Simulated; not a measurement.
Base system: Li in the bcc (W type) structure (space group Im-3m, No. 229).

```xyz
1
Lattice="-1.7174 1.7174 1.7174 1.7174 -1.7174 1.7174 1.7174 1.7174 -1.7174" Properties=species:S:1:pos:R:3 pbc="T T T"
Li     0.0000     0.0000     0.0000
```

The other end (x = 1) is Na in the bcc (W type) structure (space group Im-3m, No. 229): 36.92 Å³/atom, gap zero.

All numbers come from DFT with PBE, PAW potentials and a 420 eV plane-wave cutoff, spin-orbit coupling left out, earlier PAW set.

Na replaces a fraction x of Li; each row is one arrangement (x, atoms in the cell, starting space group or random), fully relaxed.

One change was made to it. Results:

| quantity | base | after |
|---|---|---|
| shortest interatomic distance | 2.975 Å | 2.966 Å |
| mixing energy (to 0.01 eV only: unlike meshes or grids) | – | +0.04 eV/atom |

Task: Name the change that was made.
(A) x(Na) = 0.75, 4 atoms, Immm
(B) x(Na) = 0.75, 4 atoms, R-3m
(C) x(Na) = 0.5, 4 atoms, P2_1/m
(D) x(Na) = 0.25, 4 atoms, P2/m

Result: D, x(Na) = 0.25, 4 atoms, P2/m. For comparison, the shortest interatomic distance in the other runs: x(Na) = 0.75, 4 atoms, Immm gives 3.356 Å; x(Na) = 0.75, 4 atoms, R-3m gives 3.485 Å; x(Na) = 0.5, 4 atoms, P2_1/m gives 3.140 Å.

These are small ordered cells, not random alloys; other orderings at the same x differ. No phonon test of stability was made.
